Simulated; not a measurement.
Starting structure for H on the 1x1 (10-10) surface of wurtzite GaN (cut with top plane Ga + N), one in a 2x1 cell, started at the site 'hollow Ga'.

```xyz
33
Lattice="6.4370 0.0000 0.0000 0.0000 5.2431 0.0000 0.0000 0.0000 28.5000" Properties=species:S:1:pos:R:3 pbc="T T T"
Ga     1.6092     5.3905     9.8846
Ga     4.8277     5.3905     9.8846
N      1.6092     1.9573     9.6229
N      4.8277     1.9573     9.6229
Ga     0.0000     2.5832    10.4285
Ga     3.2185     2.5832    10.4285
N      0.0000     4.5528    10.5107
N      3.2185     4.5528    10.5107
Ga     0.0000     5.2433    12.4420
Ga     3.2185     5.2433    12.4420
N      0.0000     1.9626    12.3899
N      3.2185     1.9626    12.3899
Ga     1.6092     2.5945    13.2937
Ga     4.8277     2.5945    13.2937
N      1.6092     4.5739    13.3201
N      4.8277     4.5739    13.3201
Ga     1.6092     5.2160    15.2063
Ga     4.8277     5.2160    15.2063
N      1.6092     1.9523    15.1799
N      4.8277     1.9523    15.1799
Ga     0.0000     2.6217    16.0580
Ga     3.2185     2.6217    16.0580
N      0.0000     4.5842    16.1101
N      3.2185     4.5842    16.1101
Ga     0.0000     5.2047    18.0715
Ga     3.2185     5.2047    18.0715
N      0.0000     1.9312    17.9893
N      3.2185     1.9312    17.9893
Ga     1.6092     2.7690    18.6154
Ga     4.8277     2.7690    18.6154
N      1.6092     4.5788    18.8771
N      4.8277     4.5788    18.8771
H      0.8046     0.6335    19.6570
```

All values below come from PBE (plane waves to 420 eV, PAW).

Model: 33-atom slab, 9.3 Å thick at the start under the adsorbate (thin: gaps and levels are the slab's own), 3x4x1 mesh, Fermi-Dirac 0.01 eV, dipole correction, 16 atoms held, the rest relaxed; start symmetry kept, larger cells not searched; spin-polarised, no spin-orbit, no U, no dispersion correction. Held atoms (counted from 1): 1, 2, 3, 4, 5, 6, 7, 8, 9, 10, 11, 12, 13, 14, 15, 16.

### Question
Which atoms move most when this structure relaxes, how far, and what energy is gained?

### Answer
the energy falls by 2.92 eV. At the end it is bonded to N. In PBE it is, or lies within 0.03 eV of, the lowest of the starts that converged. Moves over a fifth of the largest (Å, atoms counted from 1):

```csv
atom,Δx,Δy,Δz
H33,0.80,-0.96,0.16
Ga29,0.00,-0.20,0.38
```

Path of the relaxation:

| step | E − E_final (eV) |
|---|---|
| 1 | 2.924 |
| 3 | 2.233 |
| 4 | 1.903 |
| 6 | 0.556 |
| 8 | 0.082 |
| 10 | 0.001 |
| 12 | 0.001 |
| 15 | 0.000 |
